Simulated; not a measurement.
The starting structures come from a database of crystals and need not be the phases stable at ambient conditions.

 Where the default PAW files enter, the runs use the earlier of the program's two default sets.

Input:

```xyz
4
Lattice="4.6758 0.0000 0.0000 0.0000 7.6369 0.0000 2.2923 0.0000 4.0753" Properties=species:S:1:pos:R:3 pbc="T T T"
Cd     5.9122     0.0013     3.4578
Cd     1.0559     3.8197     0.6175
Te     1.2695     0.9533     0.7425
Te     5.6986     4.7718     3.3328
```

Space group of this cell: Cmc2_1. The cell is taken as given; by r2SCAN its mean pressure is -1.2 GPa.

Level of theory: r2SCAN (plane waves, PAW).

The current runs along the normal of the first two printed vectors; no spin-orbit coupling. Scaled by the factor s: both lengths across the current (ions clamped). The meshes follow the cell: 8×4×8 and 8×4 across at s = 0.98, 8×4×8 and 6×4 across at s = 1.00, 8×4×8 and 6×4 across at s = 1.02.

```csv
s,mean pressure (GPa),slowest mid-gap decay constant κ (1/Å)
0.98,0.4,?
1.00,-1.2,0.079
1.02,-2.4,0.071
```

Task: Take the slope of the slowest mid-gap decay constant κ against ln s from the two given rows, extrapolate to s = 0.98, and say what the run there gives.

Result: Slope = (0.071 − 0.079) / ln 1.02 = -0.404 1/Å. The line gives 0.079 + (-0.404) × ln 0.98 = 0.087 1/Å. The run gives 0.088 1/Å, which agrees with the line within the rounding of the rows.
